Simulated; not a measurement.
## A self-consistent single point of Br (Cm, 4 atoms in the cell) with the unnamed code

Computed with PBE (plane waves, PAW; the unnamed code).

Input:

Unnamed-code input:
```yaml
crystal:
  lattice:
    - [2.23328000, -3.32499500, 0.00000000]
    - [2.23328000, 3.32499500, 0.00000000]
    - [0.00000000, 0.00000000, 8.69384000]
  atoms:
    - { symbol: Br, position: [0.86100000, 0.86100000, 0.89475100] }
    - { symbol: Br, position: [0.63900000, 0.63900000, 0.38900000] }
    - { symbol: Br, position: [0.36100000, 0.36100000, 0.61100000] }
    - { symbol: Br, position: [0.13900000, 0.13900000, 0.11100000] }
basis:
  ecutwfc: 30.9 Ry
kpoints:
  mp_grid:
    grid: [7, 7, 3]
hamiltonian:
  xc: pbe
  pseudopotentials:
    kind: paw
scf:
  occupations:
    method: fermi_dirac
    width: 0.0015 Ry
output:
  forces: true
  eigenvalues: true
  stress: true
```

Output (repeated stretches shortened):

```
WARN dft: RAYON_NUM_THREADS=1 ignored (pool sized by the plan → 1); use --threads N
Pseudopotentials: kind: paw
Pseudopotential: Br, paw, valence charge 7
Crystal: 4 atoms, lattice volume = 129.115 Å³
Basis set: ecut = 420.4159175005146 eV, 2541 PW (Γ), exchange–correlation on 54×54×120 points (8 copies of the dense FFT grid, shifted against one another)
Bands: 18, of which v1, the nominal top of the filled ones, is band 14 counted from 1 (13 counted from 0)
Symmetry: 2 space group operations
Space group: Cm (ITA 8), of the structure as read, at distance tolerance 5.1e-5 Å
k-points: 44 of 147 (time reversal used)
Initial density: superposition of atomic densities (neutral atoms: chi_scale 0, normalization atom), corrected by the library's trained network
Initial wavefunctions: pseudopotential atomic-orbital guess
Eigensolver: davidson
Functional: x = pbe(κ = 0.804, μ = 0.2195149727645171), c = pbe(β = 0.06672455060314922)
SCF iter   1: F=—  HF=-11132.471865 eV  |F-HF|=—  |Δ(HF+E_count)|=         —  Δρ=1.27e-3  dr2=1.39e-3  ethr=1.77e-3  ⟨swp⟩=7.1  Hψ=4851  notcnv=0
all-band conjugate gradients solve this SCF's bands
preconditioner: auto → Resta (q_TF=auto, 2.115 Å⁻¹)
SCF iter   2: F=—  HF=-11132.473544 eV  |F-HF|=—  |Δ(HF+E_count)|=   1.68e-3  Δρ=6.66e-4  dr2=3.79e-4  ethr=4.96e-6  ⟨swp⟩=3.2  Hψ=2164  notcnv=0
SCF iter   3: F=—  HF=-11132.473909 eV  |F-HF|=—  |Δ(HF+E_count)|=   3.65e-4  Δρ=1.32e-4  dr2=2.21e-5  ethr=1.35e-6  ⟨swp⟩=2.1  Hψ=1258  notcnv=0
SCF iter   4: F=—  HF=-11132.473938 eV  |F-HF|=—  |Δ(HF+E_count)|=   2.96e-5  Δρ=4.64e-5  dr2=3.18e-6  ethr=7.90e-8  ⟨swp⟩=3.0  Hψ=1561  notcnv=0
SCF iter   5: F=—  HF=-11132.473941 eV  |F-HF|=—  |Δ(HF+E_count)|=   2.21e-6  Δρ=9.08e-6  dr2=1.21e-7  ethr=1.14e-8  ⟨swp⟩=2.4  Hψ=1346  notcnv=0
SCF iter   6: F=-11132.473941 eV  HF=-11132.473941 eV  |F-HF|=2.10e-9  |Δ(HF+E_count)|=   1.44e-7  Δρ=2.04e-6  dr2=6.01e-9  ethr=3.57e-10  ⟨swp⟩=6.6  Hψ=4072  notcnv=0
SCF 1 converged in 6 iterations: F = -11132.473941 eV  dr2 = 6.01e-9
SCF converged after 6 iterations
Free energy (F): -11132.473941 eV
Harris-Foulkes:  -11132.473941 eV  (|F-HF|=2.10e-9)
Internal energy: -11132.473941 eV  (E = F + TS)
E sigma→0 (E₀):  -11132.473941 eV
Fermi energy:    2.983161 eV
--- Per-component energies (eV) ---
  E_band       = -100.771023
  E_kinetic    = 528.979405
  E_local      = -911.628286  (includes V_loc(G=0)·N_el)
  E_nonlocal   = 281.640463
  E_hartree    = 227.948389
  E_xc         = -1052.806987
  E_vxc        = -407.859304  (∫ρ·V_xc dr)
  E_paw        = -8987.968147  (= ΣΔE_a)
  E_vpaw       = -47.799687  (= ΣTr[D̂ρ^β])
  E_aug_tail   = 0.000000  (compensation charges beyond the density's cutoff)
  E_ewald      = -1218.638778
  E_smearing   = -0.000000  (= −TS)
  E_closure    = -0.000000  (closes the sum)
  Σ components = -11132.473941   (vs F -11132.473941, Δ=0.00e0)
--- Forces (eV/Å), atoms counted from 1 ---
  atom   1  Br    -0.69817363     0.00000000    -1.29646305
  atom   2  Br     0.37567567     0.00000000    -0.70428649
  atom   3  Br    -0.37450231    -0.00000000     0.72894241
  atom   4  Br     0.69700647    -0.00000000     1.27180778
  max |Σ_I F_I| component: 6.20e-6 eV/Å
--- Stress (GPa, compression-positive) ---
        2.324377       0.000000       0.862836
        0.000000       1.658224      -0.000000
        0.862837      -0.000000       4.455221
  P = ⅓ Tr σ = 2.8126 GPa (28.126 kbar)
  The stress holds the Pulay correction. Without it, at fixed plane waves, as pw.x and ABINIT print it: P = 2.8015 GPa
--- Band table (eV; the first three rows and the last of 44) ---
  k-point 0: bands = ["-14.1075", "-13.6676", "-11.1591", "-10.3891", "-3.0603", "-1.8841", "-0.2080", "-0.0284", "0.2871", "0.4756", "1.0452", "1.5767", "2.0039", "2.0321", "3.9240", "4.8022", "8.1137", "8.7198"]
  k-point 1: bands = ["-14.0590", "-13.7417", "-10.9608", "-10.5773", "-2.8208", "-2.2485", "-0.0053", "0.1702", "0.2927", "0.4690", "1.0010", "1.3293", "2.0052", "2.0317", "4.0176", "4.4748", "8.5144", "8.8668"]
  k-point 2: bands = ["-14.0605", "-13.6442", "-11.1220", "-10.4324", "-3.0603", "-1.9878", "-0.4930", "-0.3162", "0.1390", "0.3221", "1.3071", "1.7145", "1.9187", "1.9421", "3.9193", "4.7399", "8.5977", "9.0022"]
  k-point 43: bands = ["-13.8318", "-13.5283", "-10.8082", "-10.5191", "-2.7144", "-2.3488", "-1.6009", "-1.2318", "-0.3888", "-0.1650", "0.8002", "1.0779", "1.2253", "1.6773", "3.9776", "4.2889", "9.7044", "10.0583"]
```

The run converged in 6 iterations.

The starting cell has typed, rounded lattice constants, without a prior relaxation at this level. Its lattice was rescaled by up to half a per cent. One atom was moved a little off its site on purpose. Forces in this geometry exceed 1 eV/Å. The unnamed code's pressure includes its estimate of the finite-basis (Pulay) stress. Another mesh or the band path of this cell gives a smaller gap, so this value is not converged in the mesh.
